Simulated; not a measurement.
The parent structure is AlSb in the zinc blende structure (space group F-43m, No. 216; a = 6.2255 Å). Axes: x, y, z lie along the cube axes.

Modification: uniaxial strain ε_yy = −1.06 %, all other strain components held at zero, atoms relaxed at fixed cell.

Levels (PAW): PBE (420 eV, scalar-relativistic without spin-orbit coupling); PBE+SOC (420 eV, with spin-orbit coupling).

The geometry is relaxed with PBE.

| Item | Value |
|---|---|
| PBE band gap | 1.18 eV |
| PBE valence-band top at Γ | 0.00, -0.05, -0.05 eV |
| PBE width of the top valence band | 2.66 eV |

With PBE+SOC at the same geometry, the band gap drops by 0.19 eV (1.18 eV → 0.99 eV); the valence-band top at Γ (three highest Kramers pairs, from the VBM) becomes 0.00, -0.04, -0.68 eV (PBE: 0.00, -0.05, -0.05 eV); the width of the top valence band goes up by 0.14 eV to 2.80 eV.

Single points use the geometry relaxed with PBE. Differences between runs with and without spin-orbit coupling are approximate. With Sb present, leaving out spin-orbit coupling can change the band edges. Stability against distortions was not tested.
